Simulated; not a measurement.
Consider Mn$_{3}$SnC in the anti-perovskite structure (space group Pm-3m, No. 221; ferromagnetic; a cell from a computed database, its experimental status unchecked).

```xyz
5
Lattice="3.8404 0.0000 0.0000 0.0000 3.8404 0.0000 0.0000 0.0000 3.8404" Properties=species:S:1:pos:R:3 pbc="T T T"
Mn     0.0000     1.9202     1.9202
Mn     1.9202     0.0000     1.9202
Mn     1.9202     1.9202     0.0000
Sn     0.0000     0.0000     0.0000
C      1.9202     1.9202     1.9202
```

Calculations: PBEsol, no spin-orbit coupling.

For the base:

Lattice parameter a: 3.840 Å
Magnetic state: ferromagnetic
Band gap: zero

Perturbation: a hydrostatic pressure of 0.7 GPa.

**Question.** How does this affect the lattice parameter a, magnetic state and band gap?

**Answer.** The lattice parameter a decreases by 0.0037 Å to 3.837 Å; the magnetic state remains ferromagnetic; the band gap is still zero.

The magnetic state is the one reached from the starting moments; the real material's order can differ, and small cells can't hold many antiferromagnetic ones. Load acts through the strain it causes; cell and atoms are relaxed under it. Stability against distortions was not tested.
